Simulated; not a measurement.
# (AlSb)n/(CdS)m (110) superlattices, zinc blende type

Atoms and period relaxed at a fixed in-plane lattice; gaps on the mesh and listed points. Materials are held in the type named, stable or not.

Method: PBE (plane waves to 420 eV, PAW). No spin–orbit coupling; with elements this heavy it can move edges by tenths of an eV.

```csv
n/m,in-plane lattice,period (Å),PBE gap (eV)
2/12,AlSb,28.46,0.04
9/1,AlSb,21.78,0.95
2/2,InP,8.61,0.48
6/2,InP,___,___
```

**Question.** What belongs in the gaps?

**Answer.** 
- 6/2, period (Å): 17.69
- 6/2, PBE gap (eV): 0.62
